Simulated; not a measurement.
3 layers of ZrS2, started at parallel, no shift (ZrS2 octahedral (1T); facing atoms over hollows or bridges)

All values below come from PBE+D3(BJ) (plane waves to 420 eV, PAW). Spin–orbit coupling is left out; PBE gaps are too small against experiment. Its k-point mesh 9×9×1, Fermi–Dirac width 0.01 eV. A dipole correction is on.

* **gap between facing atomic planes**: 2.83, 2.83 Å
* **step of the vacuum level across the stack (top less bottom)**: 0.00 eV
* **PBE gap over the mesh and listed points off it**: 1.01 eV, indirect (lowest direct gap 1.63 eV)
* **valence and conduction edges under the vacuum level of the lower face**: 6.39 and 5.38 eV

```yaml
crystal:
  lattice:
    - [3.64892, 0.00000, 0.00000]
    - [-1.82446, 3.16006, 0.00000]
    - [0.00000, 0.00000, 32.90000]
  atoms:
    - { symbol: S, position: [0.66667, 0.33333, 0.28147] }
    - { symbol: Zr, position: [0.00000, 0.00000, 0.32575] }
    - { symbol: S, position: [0.33333, 0.66667, 0.36996] }
    - { symbol: S, position: [0.66667, 0.33333, 0.45582] }
    - { symbol: Zr, position: [0.00000, 0.00000, 0.50000] }
    - { symbol: S, position: [0.33333, 0.66667, 0.54418] }
    - { symbol: S, position: [0.66667, 0.33333, 0.63004] }
    - { symbol: Zr, position: [0.00000, 0.00000, 0.67425] }
    - { symbol: S, position: [0.33333, 0.66667, 0.71853] }
```
